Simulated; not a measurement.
A free linear chain of Pt atoms, relaxed period 4.700 Å holding two evenly spaced atoms, atoms relaxed at each strain.

```csv
strain,energy (meV a period),axial force (nN)
-0.015,+23.1,-1.08
+0.015,+20.5,+0.90
```

These are PBE (plane waves to 420 eV, PAW) values and carry that method's errors. Mesh 1×1×64. Collinear spin, started with parallel moments, which vanish. One-dimensional cell, images about 11 Å apart. A hypothetical model. It keeps the symmetry and period of its start, so it need not be a minimum against all distortions. Pairing along the axis, which can open a gap, is among the distortions not tried. Values not marked SOC lack spin–orbit coupling. Buckling under compression is shut out by symmetry and the short period. Energies are free energies at a Fermi–Dirac width of 0.02 eV, from the unstrained cell.

Q: Work out the axial stiffness dF/dε in two ways.

A: From the forces: (+0.90 − (-1.08))/0.030 = 66.0 nN. From the energies: (E₊ + E₋)/(ε² c) = 0.0436 eV/(0.015² × 4.700 Å) = 41.23 eV/Å = 66.1 nN. The two agree to within 1 %.
